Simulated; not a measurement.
The reference is LiCl in the rock salt structure (space group Fm-3m, No. 225; a = 5.150 Å). Axes: x, y, z lie along the cube axes.

All numbers come from an electronic-structure code, PBE, PAW, cutoff 420 eV, spin-orbit coupling left out.

Before the change:

- Gap character: direct at Γ

One thing is altered: tensile biaxial strain of 2.50 % in the plane normal to [001], as in epitaxy on a mismatched substrate; the out-of-plane cell vector and the atoms relax.

Question: What does the calculation give for the in-plane stress after the change?

Answer: The mean in-plane stress (compression positive) amounts to -1.1 GPa.

Question: How does this affect the out-of-plane strain?

Answer: The out-of-plane strain is -1.95 %.

Question: What happens to the gap character?

Answer: The gap character remains direct at Γ.

Stability against distortions was not tested. Labels are those of the standard path for the cell's own space group.
